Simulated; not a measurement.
Results of r²SCAN (plane waves, PAW) for ZnSnP₂ (I-42d, No. 122, 8 atoms in the cell; start mp-4175).

Run with plane-wave cutoff 560 eV, 8×8×8 k mesh, Fermi–Dirac smearing 0.01 eV, scalar-relativistic PAW data made under PBE.

Cell (relaxed at this level):

```yaml
crystal:
  lattice:
    - [-2.82554, 2.82554, 5.66367]
    - [2.82554, -2.82554, 5.66367]
    - [2.82554, 2.82554, -5.66367]
  atoms:
    - { symbol: Zn, position: [0.75000, 0.25000, 0.50000] }
    - { symbol: Zn, position: [0.00000, 0.00000, 0.00000] }
    - { symbol: Sn, position: [0.25000, 0.75000, 0.50000] }
    - { symbol: Sn, position: [0.50000, 0.50000, 0.00000] }
    - { symbol: P, position: [0.37500, 0.35329, 0.47829] }
    - { symbol: P, position: [0.64671, 0.12500, 0.02171] }
    - { symbol: P, position: [0.87500, 0.89671, 0.52171] }
    - { symbol: P, position: [0.10329, 0.62500, 0.97829] }
```

Problem. What does this level give for the band gap?

Solution. 
band gap: 1.24 eV

Spin–orbit coupling is not included.

A start named mp-… is a Materials Project structure, which need not be a measured phase.
